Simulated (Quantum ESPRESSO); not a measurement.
## Input and output of a self-consistent single point for Sb (P-1, 14 atoms in the cell) (Quantum ESPRESSO)

Computed with LDA (PZ), PSlibrary ultrasoft (LDA) pseudopotentials (plane waves; Quantum ESPRESSO).

This input was run:

```fortran
&CONTROL
   calculation = 'scf'
   prefix = 'scf'
   outdir = './out'
   pseudo_dir = './'
   tprnfor = .true.
   tstress = .true.
/
&SYSTEM
   ibrav = 0
   nat = 14
   ntyp = 1
   ecutwfc = 30
   ecutrho = 180
   occupations = 'smearing'
   smearing = 'mp'
   degauss = 0.0073499
/
&ELECTRONS
   conv_thr = 1e-10
/
ATOMIC_SPECIES
Sb   121.7600  Sb.pz-n-rrkjus_psl.1.0.0.UPF
ATOMIC_POSITIONS {crystal}
Sb    0.0000000000    0.0000000000    0.0000000000
Sb    0.0000000000    0.5000000000    0.0000000000
Sb    0.5000000000    0.5000000000    0.5000000000
Sb    0.5000000000    0.0000000000    0.5000000000
Sb    0.2257200000    0.7486000000    0.6138800000
Sb    0.7742800000    0.2514000000    0.3861200000
Sb    0.6917700000    0.6480600000    0.8682500000
Sb    0.3082300000    0.3519400000    0.1317500000
Sb    0.1730700000    0.1500700000    0.3866300000
Sb    0.8269300000    0.8499300000    0.6133700000
Sb    0.8150500000    0.8093100000    0.2542200000
Sb    0.1849500000    0.1906900000    0.7457800000
Sb    0.3402100000    0.8090400000    0.9578100000
Sb    0.6597900000    0.1909600000    0.0421900000
K_POINTS {automatic}
3 3 3  0 0 0
CELL_PARAMETERS {angstrom}
   6.8461800000     0.0000000000     0.0000000000
  -1.8875920000     8.4316040000     0.0000000000
  -0.3299320000    -3.7470810000     8.0360430000
```

The program printed (abridged):

```
     file Sb.pz-n-rrkjus_psl.1.0.0.UPF: wavefunction(s)  5S renormalized
     Message from routine setup:
     using ibrav=0 with symmetry is DISCOURAGED, use correct ibrav instead
     G-vector sticks info
     --------------------
     sticks:   dense  smooth     PW     G-vecs:    dense   smooth      PW
     Sum        2947    1971    545               127687    69543   10291

     bravais-lattice index     =            0
     lattice parameter (alat)  =      12.9374  a.u.
     unit-cell volume          =    3130.3822 (a.u.)^3
     number of atoms/cell      =           14
     number of atomic types    =            1
     number of electrons       =        70.00
     number of Kohn-Sham states=           42
     kinetic-energy cutoff     =      30.0000  Ry
     charge density cutoff     =     180.0000  Ry
     scf convergence threshold =      1.0E-10
     mixing beta               =       0.7000
     number of iterations used =            8  plain     mixing
     Exchange-correlation= LDA
                           (   1   1   0   0   0   0   0)

     crystal axes: (cart. coord. in units of alat)
               a(1) = (   1.000000   0.000000   0.000000 )
               a(2) = (  -0.275715   1.231578   0.000000 )
               a(3) = (  -0.048192  -0.547324   1.173800 )

     reciprocal axes: (cart. coord. in units 2 pi/alat)
               b(1) = (  1.000000  0.223871  0.145444 )
               b(2) = ( -0.000000  0.811967  0.378607 )
               b(3) = (  0.000000 -0.000000  0.851934 )

     ./Sb.pz-n-rrkjus_psl.1.0.0.UPF
     Pseudo is Ultrasoft + core correction, Zval =  5.0
     Using radial grid of 1243 points,  6 beta functions with:
     Q(r) pseudized with 0 coefficients

     atomic species   valence    mass     pseudopotential
     Sb                5.00   121.76000     Sb( 1.00)

      2 Sym. Ops., with inversion, found

   Cartesian axes

   [... lines left out ...]
        k(    2) = (   0.0000000   0.0000000   0.2839781), wk =   0.1481481
        k(    3) = (   0.0000000   0.2706555   0.1262024), wk =   0.1481481
        k(    4) = (   0.0000000   0.2706555   0.4101805), wk =   0.1481481
        k(    5) = (   0.0000000   0.2706555  -0.1577757), wk =   0.1481481
        k(    6) = (   0.3333333   0.0746237   0.0484814), wk =   0.1481481
        k(    7) = (   0.3333333   0.0746237   0.3324594), wk =   0.1481481
        k(    8) = (   0.3333333   0.0746237  -0.2354967), wk =   0.1481481
        k(    9) = (   0.3333333   0.3452792   0.1746838), wk =   0.1481481
        k(   10) = (   0.3333333   0.3452792   0.4586619), wk =   0.1481481
        k(   11) = (   0.3333333   0.3452792  -0.1092943), wk =   0.1481481
        k(   12) = (   0.3333333  -0.1960318  -0.0777211), wk =   0.1481481
        k(   13) = (   0.3333333  -0.1960318   0.2062570), wk =   0.1481481
        k(   14) = (   0.3333333  -0.1960318  -0.3616991), wk =   0.1481481

     Dense  grid:   127687 G-vectors     FFT dimensions: (  60,  72,  72)

     Smooth grid:    69543 G-vectors     FFT dimensions: (  45,  60,  60)

     Initial potential from superposition of free atoms

     starting charge      69.9928, renormalised to      70.0000
     Self-consistent Calculation

     iteration #  1     ecut=    30.00 Ry     beta= 0.70
     Davidson diagonalization with overlap
     ethr =  1.00E-02,  avg # of iterations =  2.0

     Threshold (ethr) on eigenvalues was too large:
     Diagonalizing with lowered threshold

     Davidson diagonalization with overlap
     ethr =  4.88E-05,  avg # of iterations =  7.1

     total energy              =    -279.82243169 Ry
     estimated scf accuracy    <       0.04020821 Ry

     iteration #  2     ecut=    30.00 Ry     beta= 0.70
     Davidson diagonalization with overlap
     ethr =  5.74E-05,  avg # of iterations =  2.0

     total energy              =    -279.81822370 Ry
     estimated scf accuracy    <       0.01933463 Ry

     iteration #  3     ecut=    30.00 Ry     beta= 0.70
     Davidson diagonalization with overlap
     c_bands:  1 eigenvalues not converged
     ethr =  2.76E-05,  avg # of iterations =  7.3

     total energy              =    -279.82019252 Ry
     estimated scf accuracy    <       0.03609194 Ry

   [... 11 blocks of this kind left out ...]

     iteration # 15     ecut=    30.00 Ry     beta= 0.70
     Davidson diagonalization with overlap
     ethr =  1.94E-12,  avg # of iterations =  5.6

     total energy              =    -279.82653986 Ry
     estimated scf accuracy    <          2.7E-10 Ry

     iteration # 16     ecut=    30.00 Ry     beta= 0.70
     Davidson diagonalization with overlap
     ethr =  3.89E-13,  avg # of iterations =  3.6
     End of self-consistent calculation

          k = 0.0000 0.0000 0.0000 (  8679 PWs)   bands (ev):

    -7.0642  -5.4678  -5.4350  -4.8458  -4.8051  -4.4340  -4.2605  -4.1431
    -3.6128  -3.1698  -2.8578  -2.6339  -2.4481  -1.9550  -0.1015   1.0298
     1.2776   1.3701   1.6337   2.1303   2.2761   2.4852   2.8456   3.0009
     3.0571   3.0846   3.1984   3.2192   3.5886   3.6369   3.9109   4.1343
     4.4842   4.5997   4.7639   5.0756   5.1734   5.2709   5.5946   6.8860
     6.9936   7.0456

          k = 0.0000 0.0000 0.2840 (  8683 PWs)   bands (ev):

    -6.8511  -6.2290  -5.3903  -4.9453  -4.2675  -4.1872  -4.1027  -3.9603
    -3.6044  -3.4253  -2.9430  -2.5786  -2.4945  -2.0939   0.2385   0.5975
     1.0039   1.3876   1.6063   1.7733   2.1273   2.2535   2.6314   2.7700
     3.0684   3.0962   3.4020   3.4865   3.7981   3.8821   4.1480   4.3970
     4.4963   4.8222   4.9639   5.0786   5.3060   5.7842   6.2369   6.5928
     6.7616   6.9505

   [... 12 blocks of this kind left out ...]

     the Fermi energy is     5.1236 ev

!    total energy              =    -279.82653986 Ry
     estimated scf accuracy    <          2.0E-11 Ry
     smearing contrib. (-TS)   =      -0.00012907 Ry
     internal energy E=F+TS    =    -279.82641079 Ry

     The total energy is F=E-TS. E is the sum of the following terms:
     one-electron contribution =      38.61869131 Ry
     hartree contribution      =      11.19331020 Ry
     xc contribution           =    -171.23977747 Ry
     ewald contribution        =    -158.39863484 Ry

     convergence has been achieved in  16 iterations

     Forces acting on atoms (cartesian axes, Ry/au):

     atom    1 type  1   force =     0.00000000    0.00000000    0.00000000
     atom    2 type  1   force =     0.00000000    0.00000000    0.00000000
     atom    3 type  1   force =     0.00000000    0.00000000    0.00000000
     atom    4 type  1   force =     0.00000000    0.00000000    0.00000000
     atom    5 type  1   force =     0.00625895   -0.00564788    0.00282933
     atom    6 type  1   force =    -0.00625895    0.00564788   -0.00282933
     atom    7 type  1   force =    -0.00814828   -0.01177365   -0.00083382
     atom    8 type  1   force =     0.00814828    0.01177365    0.00083382
     atom    9 type  1   force =    -0.00143351   -0.00644047    0.00540200
     atom   10 type  1   force =     0.00143351    0.00644047   -0.00540200
     atom   11 type  1   force =    -0.00271951    0.00158984    0.00335511
     atom   12 type  1   force =     0.00271951   -0.00158984   -0.00335511
     atom   13 type  1   force =     0.00017109    0.01214065   -0.00444305
     atom   14 type  1   force =    -0.00017109   -0.01214065    0.00444305

     Total force =     0.033041     Total SCF correction =     0.000004

          total   stress  (Ry/bohr**3)                   (kbar)     P=      -34.95
  -0.00022286   0.00000146  -0.00000531          -32.78        0.21       -0.78
   0.00000146  -0.00025157   0.00002127            0.21      -37.01        3.13
  -0.00000531   0.00002127  -0.00023825           -0.78        3.13      -35.05

   JOB DONE.
```

The run converged in 16 iterations.

The starting cell comes from a database of computed structures (which also holds hypothetical and non-ambient phases and stackings), without a prior relaxation at this level. Spin-orbit coupling is off. With a pressure of about -3 GPa the cell is away from its equilibrium volume at this level.

Cost on one core of a shared machine: roughly 4 min.
